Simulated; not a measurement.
Results of r²SCAN+SOC (plane waves, PAW) for MgSe (F-43m, No. 216, 2 atoms in the cell; start mp-13031; a measured phase of this formula has another space group).

Settings: plane-wave cutoff 560 eV, 10×10×10 k mesh, Fermi–Dirac smearing 0.01 eV, PAW data made under PBE.

Cell (relaxed with PBEsol):

```xyz
2
Lattice="0.0000 2.9685 2.9685 2.9685 0.0000 2.9685 2.9685 2.9685 0.0000" Properties=species:S:1:pos:R:3 pbc="T T T"
Mg     0.0000     0.0000     0.0000
Se     4.4528     4.4528     4.4528
```

Problem. Predict the band gap.

Solution. 
band gap: 3.24 eV (direct)

Note: cell and atoms aren't relaxed at this level (pressure 0.3 GPa).

Computed values are for the static lattice.

A start named mp-… is a Materials Project structure, which need not be a measured phase.
